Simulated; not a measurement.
The parent structure is BeS in the zinc blende structure (space group F-43m, No. 216).

```yaml
crystal:
  lattice:
    - [0.00000, 2.43799, 2.43799]
    - [2.43799, 0.00000, 2.43799]
    - [2.43799, 2.43799, 0.00000]
  atoms:
    - { symbol: S, position: [0.75000, 0.75000, 0.75000] }
    - { symbol: Be, position: [0.00000, 0.00000, 0.00000] }
```

Cartesian axes are those of the cell as printed.

The values are results of PBE (PAW; 420 eV plane waves; spin-orbit coupling left out), not measurements.

Before the change:

- Volume per atom: 14.49 Å³
- Valence-band top at Γ: 0.00, 0.00, 0.00 eV
- Pressure: 0.01 GPa

Modification: tensile biaxial strain of 4.83 % in the plane normal to [111], as in epitaxy on a mismatched substrate; the out-of-plane cell vector and the atoms relax.

Problem. Estimate the effect on the volume per atom, valence-band top at Γ and pressure.

Solution. The volume per atom increases by 1.16 Å³, from 14.49 Å³ to 15.65 Å³; the valence-band top at Γ (three highest levels, from the VBM) changes from 0.00, 0.00, 0.00 eV to 0.00, -0.30, -0.30 eV; the pressure (mean of the normal stresses, compression positive) falls by 5.972 GPa (0.01 GPa → -5.97 GPa).

The levels and masses belong to the bands next to the band gap. Stability against distortions was not tested.
